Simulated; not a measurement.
Worked example: self-consistent single point of HgTe (Cmcm, 4 atoms in the cell) in the unnamed code

Method of the run: PBEsol, PAW files made with PBE (plane waves; the unnamed code).

Input as run:

Unnamed-code input:
```yaml
# HgTe
crystal:
  lattice:
    - [3.05536300, -3.53973600, 0.00000000]
    - [3.05536300, 3.53973600, 0.00000000]
    - [0.00000000, 0.00000000, 5.91992100]
  atoms:
    - { symbol: Hg, position: [0.34305000, 0.65695000, 0.75000000] }
    - { symbol: Hg, position: [0.65695000, 0.34305000, 0.25000000] }
    - { symbol: Te, position: [0.78481000, 0.21519000, 0.75000000] }
    - { symbol: Te, position: [0.21519000, 0.78481000, 0.25000000] }
basis:
  ecutwfc: 420.0
kpoints:
  mp_grid:
    grid: [5, 5, 4]
hamiltonian:
  xc: pbesol
  pseudopotentials:
    paw: { folder: ./paw }
    kind: paw
scf:
  occupations:
    method: fermi_dirac
    width: 0.1
output:
  forces: true
  eigenvalues: true
  stress: true
```

The program printed (abridged):

```
Pseudopotentials: kind: paw
Pseudopotential: Hg, paw, valence charge 20
Pseudopotential: Te, paw, valence charge 16
Crystal: 4 atoms, lattice volume = 128.050 Å³
Basis set: ecut = 420 eV, 2519 PW (Γ), exchange–correlation on 64×64×80 points (8 copies of the dense FFT grid, shifted against one another)
Bands: 44, of which v1, the nominal top of the filled ones, is band 36 counted from 1 (35 counted from 0)
Symmetry: 8 space group operations
Space group: Cmcm (ITA 63), of the structure as read, at distance tolerance 5.0e-5 Å
k-points: 27 of 100
PAW frozen core: Hg, regenerated for the run's functional, and the local potential with it
PAW frozen core: Te, regenerated for the run's functional, and the local potential with it
Initial density: superposition of atomic densities (chi_scale 0.1, normalization cell, long waves kept (reshape's long-wave potential 0.00 eV rms))
Initial wavefunctions: pseudopotential atomic-orbital guess
Eigensolver: davidson
Functional: x = pbesol(κ = 0.804, μ = 0.12345679012345678), c = pbesol(β = 0.046)
SCF iter   1: F=—  HF=-41143.176157 eV  |F-HF|=—  |Δ(HF+E_count)|=         —  Δρ=1.81e-2  dr2=6.96e-1  ethr=3.10e-3  ⟨swp⟩=8.4  Hψ=5039  notcnv=0  defer=14
all-band conjugate gradients solve this SCF's bands
preconditioner: auto → LDOS
SCF iter   2: F=—  HF=-41142.997953 eV  |F-HF|=—  |Δ(HF+E_count)|=   1.78e-1  Δρ=6.14e-3  dr2=2.75e-2  ethr=9.66e-4  ⟨swp⟩=3.0  Hψ=2108  notcnv=0  defer=41
SCF iter   3: F=—  HF=-41142.992852 eV  |F-HF|=—  |Δ(HF+E_count)|=   5.10e-3  Δρ=3.06e-3  dr2=1.07e-2  ethr=3.82e-5  ⟨swp⟩=2.0  Hψ=2303  notcnv=0  defer=41
SCF iter   4: F=—  HF=-41142.988820 eV  |F-HF|=—  |Δ(HF+E_count)|=   4.03e-3  Δρ=9.31e-4  dr2=9.41e-4  ethr=1.48e-5  ⟨swp⟩=3.0  Hψ=2367  notcnv=0  defer=41
SCF iter   5: F=—  HF=-41142.988416 eV  |F-HF|=—  |Δ(HF+E_count)|=   4.04e-4  Δρ=2.42e-4  dr2=6.68e-5  ethr=1.31e-6  ⟨swp⟩=2.0  Hψ=1902  notcnv=0  defer=41
SCF iter   6: F=—  HF=-41142.988371 eV  |F-HF|=—  |Δ(HF+E_count)|=   4.52e-5  Δρ=4.23e-5  dr2=2.23e-6  ethr=9.28e-8  ⟨swp⟩=2.4  Hψ=1938  notcnv=0  defer=41
SCF iter   7: F=-41142.988370 eV  HF=-41142.988370 eV  |F-HF|=1.69e-8  |Δ(HF+E_count)|=   6.67e-7  Δρ=7.66e-6  dr2=6.08e-8  ethr=1.39e-10  ⟨swp⟩=11.3  Hψ=6947  notcnv=0
SCF 1 converged in 7 iterations: F = -41142.988370 eV  dr2 = 6.08e-8
SCF converged after 7 iterations
Free energy (F): -41142.988370 eV
Harris-Foulkes:  -41142.988370 eV  (|F-HF|=1.69e-8)
Internal energy: -41142.916822 eV  (E = F + TS)
E sigma→0 (E₀):  -41142.952596 eV
Entropy (-TS):   -0.071548 eV (-17.887 meV/atom)
Fermi energy:    9.022382 eV
--- Per-component energies (eV) ---
  E_band       = -1490.158284
  E_kinetic    = 1489.416341
  E_local      = -9395.922375  (includes V_loc(G=0)·N_el)
  E_nonlocal   = 308.203544
  E_hartree    = 4254.384748
  E_xc         = -657.368125
  E_vxc        = -697.052756  (∫ρ·V_xc dr)
  E_paw        = -28811.007235  (= ΣΔE_a)
  E_vpaw       = -1703.589864  (= ΣTr[D̂ρ^β])
  E_aug_tail   = 0.001025  (compensation charges beyond the density's cutoff)
  E_ewald      = -8332.031787
  E_core_change = 1.407042  (= ΣΔE_core)
  E_smearing   = -0.071548  (= −TS)
  E_closure    = -0.000000  (closes the sum)
  Σ components = -41142.988370   (vs F -41142.988370, Δ=0.00e0)
--- Forces (eV/Å), atoms counted from 1 ---
  atom   1  Hg     0.00000000    -0.04367365     0.00000000
  atom   2  Hg     0.00000000     0.04367365    -0.00000000
  atom   3  Te     0.00000000     0.31774648     0.00000000
  atom   4  Te     0.00000000    -0.31774648    -0.00000000
  max |Σ_I F_I| component: 0.00e0 eV/Å
--- Stress (GPa, compression-positive) ---
       -5.674315      -0.000000      -0.000000
       -0.000000      -4.106274      -0.000000
       -0.000000      -0.000000      -5.635554
  P = ⅓ Tr σ = -5.1387 GPa (-51.387 kbar)
  The stress holds the Pulay correction. Without it, at fixed plane waves, as pw.x and ABINIT print it: P = -5.1697 GPa
--- Band table (eV; the first three rows and the last of 27) ---
  k-point 0: bands = ["-105.5373", "-105.5373", "-53.8517", "-53.8517", "-53.8409", "-53.8394", "-53.8149", "-53.8141", "-27.4837", "-27.4836", "-27.4832", "-27.4815", "-27.4325", "-27.4321", "-27.4321", "-27.4311", "-27.4160", "-27.4155", [...]
  k-point 1: bands = ["-105.5373", "-105.5373", "-53.8517", "-53.8517", "-53.8407", "-53.8396", "-53.8147", "-53.8142", "-27.4835", "-27.4833", "-27.4832", "-27.4818", "-27.4324", "-27.4322", "-27.4320", "-27.4313", "-27.4159", "-27.4155", [...]
  k-point 2: bands = ["-105.5373", "-105.5373", "-53.8517", "-53.8517", "-53.8402", "-53.8402", "-53.8145", "-53.8145", "-27.4833", "-27.4833", "-27.4826", "-27.4826", "-27.4323", "-27.4323", "-27.4317", "-27.4317", "-27.4157", "-27.4157", [...]
  k-point 26: bands = ["-105.5373", "-105.5373", "-53.8517", "-53.8517", "-53.8402", "-53.8402", "-53.8145", "-53.8145", "-27.4833", "-27.4833", "-27.4826", "-27.4826", "-27.4318", "-27.4318", "-27.4317", "-27.4317", "-27.4158", "-27.4158", [...]
```

The run converged in 7 iterations.

The starting cell comes from a database of computed structures (which also holds hypothetical and non-ambient phases and stackings), without a prior relaxation at this level. Its lattice was rescaled by a random factor within 2.5 % of one. Spin-orbit coupling is off. With a pressure of about -5 GPa the cell is away from its equilibrium volume at this level. The unnamed code's pressure includes its estimate of the finite-basis (Pulay) stress. The run gives no clean gap (levels at the Fermi energy touch, overlap or are partly filled at this smearing), which alone does not show that the compound is a metal.
